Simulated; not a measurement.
A geometry from early in the relaxation of a constructed model of the (110) surface of bcc Nb, a layer of Mo in place of the second plane (bottom of the slab: a bare face, its two planes held).

```yaml
crystal:
  lattice:
    - [2.86732, 0.00000, 0.00000]
    - [-0.95577, 2.70334, 0.00000]
    - [0.00000, 0.00000, 28.00000]
  atoms:
    - { symbol: Nb, position: [0.50000, 0.50000, 0.29311] }
    - { symbol: Nb, position: [0.00000, 0.00000, 0.37672] }
    - { symbol: Nb, position: [0.50000, 0.50000, 0.46131] }
    - { symbol: Nb, position: [0.00000, 0.00000, 0.54764] }
    - { symbol: Mo, position: [0.50000, 0.50000, 0.62684] }
    - { symbol: Nb, position: [0.00000, 0.00000, 0.69993] }
```

Slab: 6 atoms, 11.6 Å thick at the start; k 14x14x1, smearing 0.1 eV, dipole-corrected; one frame; symmetry of the start imposed; no spin, no spin-orbit, no U.

Q: Which of the free atoms feel forces over three tenths of the largest in PBE, and what are they? Held atoms (counted from 1): 1, 2.

A: 

```csv
atom,Fx (eV/Å),Fy,Fz
Nb6,0.00,0.00,0.42
Mo5,0.00,0.00,-0.38
Nb4,0.00,0.00,-0.33
Nb3,0.00,0.00,0.15
```
